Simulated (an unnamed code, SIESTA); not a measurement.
An unnamed-code input for a self-consistent single point of Ca2Ge (Fm-3m, 3 atoms in the cell) (DFT, LDA (PW92), plane waves, PAW files made with PBE):

Unnamed-code input:
```yaml
crystal:
  lattice:
    - [0.00000000, 3.66486000, 3.66486000]
    - [3.66486000, 0.00000000, 3.66486000]
    - [3.66486000, 3.66486000, 0.00000000]
  atoms:
    - { symbol: Ca, position: [0.75000000, 0.75000000, 0.75000000] }
    - { symbol: Ca, position: [0.25000000, 0.25000000, 0.25000000] }
    - { symbol: Ge, position: [0.00000000, 0.00000000, 0.00000000] }
kpoints:
  mp_grid: { grid: [4, 4, 4] }
hamiltonian:
  xc: lda
  pseudopotentials: { paw: { folder: ./paw }, kind: paw }
scf:
  occupations: { method: fixed }
output:
  forces: true
  eigenvalues: true
  stress: true
```

Question: Translate this input to SIESTA.

Answer: This is the input that was run; spellings and numerical settings could be chosen otherwise.

```
# files in the folder: Ca.psml Ge.psml (PseudoDojo LDA standard)
SystemName  Ca2Ge
SystemLabel ca2ge

NumberOfAtoms                3
NumberOfSpecies              2
%block ChemicalSpeciesLabel
  1 20 Ca
  2 32 Ge
%endblock ChemicalSpeciesLabel
LatticeConstant              1.0 Ang
%block LatticeVectors
     0.000000000    3.664860000    3.664860000
     3.664860000    0.000000000    3.664860000
     3.664860000    3.664860000    0.000000000
%endblock LatticeVectors
AtomicCoordinatesFormat      Ang
%block AtomicCoordinatesAndAtomicSpecies
     5.497290000    5.497290000    5.497290000  1
     1.832430000    1.832430000    1.832430000  1
     0.000000000    0.000000000    0.000000000  2
%endblock AtomicCoordinatesAndAtomicSpecies

XC.functional                LDA
XC.authors                   PW92
PAO.BasisSize                DZP
PAO.EnergyShift              0.01 Ry
MeshCutoff                   300 Ry
%block kgrid.MonkhorstPack
    4   0   0  0.0
    0   4   0  0.0
    0   0   4  0.0
%endblock kgrid.MonkhorstPack
OccupationFunction           FD
ElectronicTemperature        10 K

MaxSCFIterations             150
SCF.Mixer.Method             Pulay
SCF.Mixer.Weight             0.2
SCF.Mixer.History            6
SCF.DM.Tolerance             1.0E-05
Diag.ParallelOverK           true
WriteForces                  true
Charge.Mulliken              end
```

Basis, cutoffs, solver keys and any potentials are the target program's own. This input uses DFT, LDA PW92, numerical atomic orbitals DZP, PseudoDojo LDA standard norm-conserving potentials (rewritten from UPF to PSML). LDA parametrisations can differ slightly between programs. Both were run: pressure -4.23 GPa in the unnamed code and 0.95 in SIESTA; gap on the mesh 0.606 eV in the unnamed code and 0.279 in SIESTA. The unnamed code's pressure is the one without its finite-basis correction.

On SIESTA: the starting cell comes from a database of computed structures (which also holds hypothetical and non-ambient phases and stackings), without a prior relaxation at this level. Its lattice was rescaled by a random factor within 2.5 % of one. Values carry the incompleteness of an atom-centred basis. The Ca basis here has no d orbitals, which can shift both the gap and the pressure; the gap came out lower than with plane waves.

On the unnamed code: the starting cell comes from a database of computed structures (which also holds hypothetical and non-ambient phases and stackings), without a prior relaxation at this level. Its lattice was rescaled by a random factor within 2.5 % of one. With a pressure of about -4 GPa the cell is away from its equilibrium volume at this level.
